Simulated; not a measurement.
Results of HSE06 (plane waves, PAW) for SnSe (Cmcm, No. 63, 4 atoms in the cell; start mp-2168; a measured phase of this formula has another space group).

Numerical settings: plane-wave cutoff 500 eV, 6×6×6 k mesh, gaussian smearing 0.02 eV, scalar-relativistic PAW data made under PBE.

Cell (relaxed at this level):

Space group Cmcm (No. 63); a = 4.2624 Å, b = 11.9269 Å, c = 4.2573 Å, α = β = γ = 90.00°

```json
[
 {"atom": "Sn", "site": "4c", "symmetry": "m2m", "x": "0.0000", "y": "0.1280", "z": "0.2500"},
 {"atom": "Se", "site": "4c", "symmetry": "m2m", "x": "0.0000", "y": "0.3540", "z": "0.2500"}
]
```
(The calculation used a cell of 4 atoms; values per cell refer to that cell.)

Problem. Estimate the band gap that the calculation returns.

Solution. 
- band gap: 0.59 eV (on the SCF k mesh)

Note: the relaxation could not lower the start's symmetry, so the cell can be a saddle point above a distorted one; the cell has widely spaced layers and the level no dispersion term, so their spacing and the moduli can rest on weak binding.

Spin–orbit coupling is not included.

Computed values are for the static lattice.

The result took roughly 20 core-minutes.

A start named mp-… is a Materials Project structure, which need not be a measured phase.

The program is a code for electronic structure.
